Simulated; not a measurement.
Cell and atoms of amorphous Mo₃₀N₁₅:

```
CELL_PARAMETERS angstrom
      8.34515     0.00000     0.00000
      0.00000     8.34515     0.00000
      0.00000     0.00000     8.34515
ATOMIC_POSITIONS crystal
  Mo 0.43558 0.03317 0.58135
  Mo 0.56805 0.31644 0.59996
  Mo 0.73945 0.62074 0.17071
  Mo 0.13709 0.25295 0.16342
  Mo 0.62720 0.14308 0.87567
  Mo 0.30216 0.98693 0.07046
  Mo 0.87996 0.73855 0.90810
  Mo 0.29557 0.24306 0.80450
  Mo 0.93023 0.99828 0.21625
  Mo 0.06928 0.59857 0.21405
  Mo 0.12381 0.09766 0.49819
  Mo 0.63523 0.49667 0.85423
  Mo 0.04206 0.63786 0.56742
  Mo 0.81929 0.98567 0.59557
  Mo 0.26176 0.81876 0.40003
  Mo 0.48871 0.52617 0.35731
  Mo 0.22439 0.39760 0.46589
  Mo 0.55491 0.86823 0.28222
  Mo 0.70757 0.64984 0.55578
  Mo 0.89498 0.31409 0.71517
  Mo 0.11725 0.53368 0.84831
  Mo 0.89813 0.36693 0.38846
  Mo 0.37984 0.65156 0.06219
  Mo 0.99003 0.07069 0.89850
  Mo 0.66342 0.15049 0.31892
  Mo 0.37680 0.59159 0.67039
  Mo 0.21168 0.86859 0.77738
  Mo 0.57266 0.82419 0.81256
  Mo 0.48354 0.33710 0.08732
  Mo 0.84656 0.32352 0.06758
  N  0.67367 0.38817 0.24412
  N  0.36909 0.46454 0.89527
  N  0.59173 0.78133 0.05799
  N  0.77805 0.21192 0.52748
  N  0.06216 0.30290 0.91794
  N  0.48011 0.74972 0.49320
  N  0.88052 0.60607 0.38278
  N  0.51607 0.08293 0.12502
  N  0.04316 0.88101 0.58682
  N  0.86839 0.55613 0.74677
  N  0.92270 0.78336 0.13461
  N  0.27769 0.45292 0.21726
  N  0.16881 0.02690 0.27153
  N  0.40592 0.02012 0.82608
  N  0.78596 0.95220 0.83414
```

Level of theory: PBE, scalar-relativistic without spin-orbit coupling (plane waves to 420 eV, PAW). Neutral PBE cell, which sets geometry, pressure and energy: sampling: a 2×2×2 Γ-centred mesh; Fermi-Dirac width 0.1 eV; no spin polarisation, though the count of electrons is odd. The usual formal charges leave 135 electrons over, so the level spacing at the Fermi energy parts defect or band states and needn't be the band gap.

The cell was made by melting and quenching with the CHGNet potential and then relaxed with DFT. N atoms were pushed apart under 1.9 Å during the dynamics, to hinder bonds among them. The hot cell started wider than the set density and was brought back towards it in steps. It is the lowest in DFT energy of 2 quenches. It is a model cell: composition and starting density were chosen by hand, and all elements were melted together. No dispersion term was used. Its density started from a set value of 9.69 and ended at 8.82 g/cm³. The simulated quench (nominally 450 K/ps over its main leg) is rapid and tends to freeze in more defects than a deposited or slowly cooled glass has. Values belong to this one cell and scatter from quench to quench. The volume was free in the relaxation, at fixed shape.

**Question.** Give the pressure, the energy against reference phases and the spacing of the highest filled and lowest empty levels.

**Answer.** 
The pressure on a 2×2×2 Γ-centred mesh comes out as 0.31 GPa. The largest force and stress component on that mesh (the relaxation ran on one k-point at (1/4, 1/4, 1/4)) is 0.49 eV/Å and 3.9 GPa and the energy relative to MoN (P6_3mc) + bcc Mo (lowest mix at this level among the phases computed, not always the ambient ones) is 0.239 eV/atom. The level spacing at the Fermi energy on a 2×2×2 Γ-centred mesh (PBE) comes out as within the smearing (under twice its width).

Bonds are counted up to Mo-Mo 3.04 Å, Mo-N 2.58 Å, N-N 1.70 Å. Two cations that share two anions don't count as bonded, nor two that share one unless they lie closer than Mo-Mo 2.95 Å.
